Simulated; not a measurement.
Adsorption energy and surface dipole of F on the 1x1 (001) surface of C54 TiSi2 (cut with top plane 2 Si + Ti), one in a 1x1 cell, started at the site 'hollow Si-Si-Ti #2', worked from the runs' numbers; total energies count from the potentials' own zero.

Host crystal: C54 TiSi2, a metal or without a clear band gap (PBE).

These are RPBE, at the PBE geometry (plane waves to 420 eV, PAW) values and carry that method's errors.

Model: 13-atom slab, 6.4 Å thick at the start under the adsorbate (thin: gaps and levels are the slab's own), 8x8x1 mesh, Fermi-Dirac 0.1 eV, dipole correction, single point; no symmetry held, on the structure that PBE left; no spin, no spin-orbit, no U, no dispersion correction. At the end it is bonded to Ti. In PBE it is, or lies within 0.03 eV of, the lowest of the starts that converged; the order may differ at this level.

```
quantity                                                            value
----------------------------------------------------------  -------------
slab with the adsorbate                                     -15941.302 eV
clean slab, same cell and mesh                              -15129.225 eV
reference, ½ F2(g)                                            -807.793 eV
area of the cell                                                 19.88 Å²
change of the step from the bottom to the top vacuum level       2.319 eV
```

What is the adsorption energy against this reference?

E(slab + adsorbate) − E(slab) − E(reference) = -4.28 eV, so in this state the adsorbate is more stable than in the reference, at a coverage of 5.03 a nm².

What dipole does adsorption add to the slab along the outward normal (Helmholtz relation, ε₀ = 0.005526 e/(V·Å))?

p = −ε₀·A·ΔV = -0.255 e·Å = -1.22 D; its negative end points to the vacuum, which raises the vacuum level.
